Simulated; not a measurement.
Base system: CsSnBr$_{3}$ in the cubic perovskite structure (space group Pm-3m, No. 221; a = 5.896 Å).

(Cell as relaxed with PBE.)

Levels (PAW): PBE (420 eV, without spin-orbit coupling); PBEsol (420 eV, no spin-orbit coupling).

Each level relaxes its own structure.

```
base                      PBE    PBEsol
-------------------  --------  --------
volume per atom      41.00 Å³  38.31 Å³
lattice parameter a   5.896 Å   5.764 Å
band gap              0.65 eV   0.22 eV
```

Now apply this change: a fraction x = 0.333 of the Br sites is given to Au, ordered in a cell of 10 atoms (starting symmetry Amm2) and fully relaxed.

| quantity | PBE | PBEsol |
|---|---|---|
| mixing energy (to 0.01 eV only: unlike meshes or grids) (against cubic CsSnBr3 and a hypothetical cubic perovskite CsSnAu3, each relaxed at the same level) | +0.05 eV/atom | +0.05 eV/atom |
| deviation of the volume from the linear (Vegard-type) interpolation | +0.6 % | -1.0 % |

PBE's deviation of the volume from the linear lies 1.6 % above PBEsol's; the two agree on the mixing energy. Neither level is exact; PBEsol is the comparison here, not a measurement.

These are small ordered cells, not random alloys; other orderings at the same x differ. Spin-orbit coupling, missing from the scalar runs, can matter with Au. Whether these cells are dynamically stable was not tested. All final runs are without spin polarisation. Many cubic perovskites are stable only at high temperature; tilts and polar distortions were not tested. A zero or small gap of CsSnAuBr2 and CsSnBr3 can be the functional's error rather than a property of the material.
